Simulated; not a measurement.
The band gap in a series of structures.

Cell A: SiNF (P1), 9 atoms in the cell; this is a structure built by hand that this text hasn't matched to a measured one, k-point mesh 8×8×6 on the run's own vectors.
```xyz
9
Lattice="4.7898 0.3436 0.0348 2.6814 4.8580 0.0316 0.0799 0.0861 5.4062" Properties=species:S:1:pos:R:3 pbc="T T T"
Si     6.1825     2.5280     1.2506
Si     2.9400     2.9098     3.6398
Si     5.7791     5.2524     2.4988
N      2.0319     0.6883     1.2599
F      2.0239     3.1130     5.1387
N      3.6291     1.4318     3.6183
F      4.6371     2.6250     0.8789
F      3.9343     4.1374     3.9040
N      6.5580     3.7093     2.4709
```

Cell B: SiNF (P3m1), 3 atoms in the cell; this is a structure built by hand that this text hasn't matched to a measured one, k-point mesh 18×18×6 on the run's own vectors.
```xyz
3
Lattice="2.9101 0.0000 0.0000 -1.4550 2.5202 0.0000 0.0000 0.0000 4.7734" Properties=species:S:1:pos:R:3 pbc="T T T"
Si     0.0000     0.0000     3.0096
N      1.4550     0.8401     3.4611
F      0.0000     0.0000     1.3974
```

Cell C: SiNF (Pmn2₁), 6 atoms in the cell; this is a structure built by hand that this text hasn't matched to a measured one, k-point mesh 12×8×6 on the run's own vectors.
```yaml
crystal:
  lattice:
    - [-2.90843, 0.00000, 0.00000]
    - [0.00000, 0.00000, -4.84537]
    - [0.00000, -5.02418, 0.00000]
  atoms:
    - { symbol: Si, position: [0.00000, 0.00986, 0.61003] }
    - { symbol: N, position: [0.50000, 0.17838, 0.51968] }
    - { symbol: F, position: [0.00000, 0.97843, 0.92687] }
    - { symbol: Si, position: [0.50000, 0.50986, 0.38997] }
    - { symbol: N, position: [0.00000, 0.67838, 0.48032] }
    - { symbol: F, position: [0.50000, 0.47843, 0.07313] }
```

Computed with an electronic-structure code (plane waves, PAW), the program's default PAW set, cutoff 420 eV, 500 eV for r2SCAN. The structures are at rest with PBE+D3(BJ); other levels are single points on them. Neutral cells; Fermi-Dirac smearing of at most 0.05 eV in the solids, energies taken to zero width. The lattices are those relaxed with PBE+D3(BJ), so at other levels the solids can be strained, which adds to the spread. No structure search was made; lower ones may exist. A dispersion term ran beside these levels; it doesn't touch the electrons. Gaps are highest filled to lowest empty Kohn-Sham level on the run's k-point mesh, states of defects and surfaces included; edges off the mesh make the true gap smaller, and under 0.08 eV counts as none.

### Question
What does PBE give for the band gap of each cell (eV)?

### Answer
| cell | PBE |
|---|---|
| A | 3.71 (indirect) |
| B | 4.88 (indirect) |
| C | 5.16 (direct) |

With PBE the value is lowest for A and highest for C.

### Question
And at the other levels?

### Answer
| cell | r2SCAN |
|---|---|
| A | 4.26 (indirect) |
| B | 5.56 (indirect) |
| C | 5.80 (indirect) |

With r2SCAN the value is lowest for A and highest for C.

The program is a code for electronic structure.
